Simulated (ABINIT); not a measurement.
# Short convergence ladders for ZnS (R3m, 2 atoms in the cell)

```
ZnS
1.0
    0.00000     2.71853     2.71853
    2.71853     0.00000     2.71853
    2.71853     2.71853     0.00000
Zn S
1 1
Direct
  0.00531   0.00531   0.00531
  0.25000   0.25000   0.25000
```

Base method: PBE, PAW (JTH v2.0 PBE PAW) (plane waves; ABINIT).

Base settings: pseudos = [Zn.GGA_PBE-JTH.xml, S.GGA_PBE-JTH.xml]; ecut = 60 Ry; pawecutdg = 120 Ry; pawxcdev = 0; occopt = 3; tsmear = 0.02 eV; ngkpt = 3 3 3; nshiftk = 1; shiftk = 0 0 0; potentials = JTH v2.0 PBE PAW.

The count of work is k-points × plane waves × bands × iterations; it is no time. 

**The cutoff for other potential files**

Level: DFT, PBE, plane waves, norm-conserving pseudopotentials (PseudoDojo nc-sr-05 PBE standard).

In this ladder: pseudos = [Zn.upf, S.upf]; pawecutdg = default; pawxcdev = default; nband = 18; potentials = PseudoDojo nc-sr-05 PBE standard.

The second cell is the first with its lattice scaled by 0.98.

The mesh stays at the base's, so the ladder's end is converged at best in this setting alone.

Only quantities that move along the ladder and can be compared are tabulated; the gap is left out on so coarse a mesh.

```tsv
ecut	free energy less the last step's (meV/atom)	energy of the compressed cell less the first (meV/atom)	pressure (GPa)	largest difference of a force vector from the last step's (eV/Å)	count of work / last
38 Ry	30200.62	-786.20	-858.91	0.001	0.089
46 Ry	8339.69	446.51	-352.09	0.019	0.12
58 Ry	756.57	18.38	-53.39	0.003	0.20
72 Ry	12.26	29.17	-0.24	0.000	0.28
84 Ry	0.28	29.14	1.51	0.000	0.35
100 Ry	0.18	29.14	1.52	0.000	0.46
126 Ry	0.07	29.14	1.52	0.000	0.65
168 Ry	0.00	29.14	1.52	0.000	1.0
```

Coarsest ecut that holds the free energy within 1 meV/atom of the last step, with all finer ones: 84 Ry, at 0.35 of the last step's count of work; the step before is off by 12 meV/atom.

Coarsest ecut that holds the energy of the compressed cell less the first within 0.5 meV/atom of the last step, with all finer ones: 72 Ry, at 0.28 of the last step's count of work; the step before is off by 11 meV/atom.

Coarsest ecut that holds the pressure within 0.5 GPa of the last step, with all finer ones: 84 Ry, at 0.35 of the last step's count of work; the step before is off by 1.8 GPa.

The energy difference between the two cells stays within 1 meV/atom of the last step's from 72 Ry on, the total only from 84 Ry on: much of the error is common to both cells and cancels.

At the lowest cutoff the pressure lies 860 GPa under the last step's, the usual sign of Pulay stress in an incomplete plane-wave basis.

**The density cutoff**

The mesh stays at the base's, so the ladder's end is converged at best in this setting alone.

Only quantities that move along the ladder and can be compared are tabulated; the gap is left out on so coarse a mesh.

| pawecutdg | pressure (GPa) |
|---|---|
| 60 Ry | 1.38 |
| 75 Ry | 1.39 |
| 90 Ry | 1.44 |
| 120 Ry | 1.44 |
| 150 Ry | 1.44 |
| 240 Ry | 1.47 |

Coarsest pawecutdg that holds the pressure within 0.05 GPa: not settled: the last two steps still differ by 0.03 GPa, over half the tolerance, so the ladder does not show it.

On the base run: the starting cell has typed, rounded lattice constants, without a prior relaxation at this level. Its lattice was rescaled by up to half a per cent. One atom was moved a little off its site on purpose.
